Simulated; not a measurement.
Starting structure for Ru on the 1x1 (100) surface of rock-salt MgO (cut with top plane Mg + O), one in a 2x2 cell, started at the site 'bridge Mg-O (span 2.1 Å)'.

Host crystal: rock-salt MgO, with a band gap (PBE, scalar-relativistic without spin-orbit coupling).

```yaml
crystal:
  lattice:
    - [6.01553, 0.00000, 0.00000]
    - [0.00000, 6.01553, 0.00000]
    - [0.00000, 0.00000, 25.50000]
  atoms:
    - { symbol: Mg, position: [0.25000, 0.25000, 0.37584] }
    - { symbol: Mg, position: [0.25000, 0.75000, 0.37584] }
    - { symbol: Mg, position: [0.75000, 0.25000, 0.37584] }
    - { symbol: Mg, position: [0.75000, 0.75000, 0.37584] }
    - { symbol: O, position: [0.00000, 0.00000, 0.37390] }
    - { symbol: O, position: [0.00000, 0.50000, 0.37390] }
    - { symbol: O, position: [0.50000, 0.00000, 0.37390] }
    - { symbol: O, position: [0.50000, 0.50000, 0.37390] }
    - { symbol: Mg, position: [0.00000, 0.00000, 0.45809] }
    - { symbol: Mg, position: [0.00000, 0.50000, 0.45809] }
    - { symbol: Mg, position: [0.50000, 0.00000, 0.45809] }
    - { symbol: Mg, position: [0.50000, 0.50000, 0.45809] }
    - { symbol: O, position: [0.25000, 0.25000, 0.45846] }
    - { symbol: O, position: [0.25000, 0.75000, 0.45846] }
    - { symbol: O, position: [0.75000, 0.25000, 0.45846] }
    - { symbol: O, position: [0.75000, 0.75000, 0.45846] }
    - { symbol: Mg, position: [0.25000, 0.25000, 0.54191] }
    - { symbol: Mg, position: [0.25000, 0.75000, 0.54191] }
    - { symbol: Mg, position: [0.75000, 0.25000, 0.54191] }
    - { symbol: Mg, position: [0.75000, 0.75000, 0.54191] }
    - { symbol: O, position: [0.00000, 0.00000, 0.54154] }
    - { symbol: O, position: [0.00000, 0.50000, 0.54154] }
    - { symbol: O, position: [0.50000, 0.00000, 0.54154] }
    - { symbol: O, position: [0.50000, 0.50000, 0.54154] }
    - { symbol: Mg, position: [0.00000, 0.00000, 0.62416] }
    - { symbol: Mg, position: [0.00000, 0.50000, 0.62416] }
    - { symbol: Mg, position: [0.50000, 0.00000, 0.62416] }
    - { symbol: Mg, position: [0.50000, 0.50000, 0.62416] }
    - { symbol: O, position: [0.25000, 0.25000, 0.62610] }
    - { symbol: O, position: [0.25000, 0.75000, 0.62610] }
    - { symbol: O, position: [0.75000, 0.25000, 0.62610] }
    - { symbol: O, position: [0.75000, 0.75000, 0.62610] }
    - { symbol: Ru, position: [0.12500, 0.12500, 0.73198] }
```

Computed with PBE (plane waves to 420 eV, PAW).

Model: 33-atom slab, 6.4 Å thick at the start under the adsorbate (thin: gaps and levels are the slab's own), 3x3x1 mesh, Fermi-Dirac 0.01 eV, dipole correction, 16 atoms held, the rest relaxed; symmetry of the start imposed; spin-polarised, no spin-orbit, no U, no dispersion correction. Held atoms (counted from 1): 1, 2, 3, 4, 5, 6, 7, 8, 9, 10, 11, 12, 13, 14, 15, 16.

**Question.** Which atoms move most when this structure relaxes, how far, and what energy is gained?

**Answer.** the energy falls by 0.75 eV. The run ends with a moment of 2.0 μB a cell. At the end Ru sits nearly on top of one O, 1.95 Å away, with the nearest Mg at about 2.9 Å. In PBE it is, or lies within 0.03 eV of, the lowest of the starts that converged. Moves over a fifth of the largest (Å, atoms counted from 1):

```json
[
 {"atom": "Ru33", "Δx": "0.69", "Δy": "0.69", "Δz": "-0.74"}
]
```

Path of the relaxation:

```tsv
step	E − E_final (eV)
1	0.753
2	0.682
4	0.539
5	0.222
7	0.026
8	0.008
10	0.000
11	0.000
```
